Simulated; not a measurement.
# GaSb: response to strain

Base system: GaSb in the zinc blende structure (space group F-43m, No. 216; a = 6.0488 Å). Axes: x, y, z lie along the cube axes.

Strains are applied to the cell and any free atomic positions relax.

Method: LDA/PAW, no spin-orbit coupling.

Candidates:
(a) uniaxial strain ε_zz = −3.00 %
(b) uniaxial strain ε_zz = +1.00 %
(c) uniaxial strain ε_zz = +2.00 %

Notes on the quantities. energy relative to the base: free energy F.

Order them by energy relative to the base, highest first.

(a) uniaxial strain ε_zz = −3.00 % (+6.9 meV/atom), (c) uniaxial strain ε_zz = +2.00 % (+2.9 meV/atom), (b) uniaxial strain ε_zz = +1.00 % (+0.7 meV/atom)

No phonon test of stability was made. The final runs are not spin-polarised.
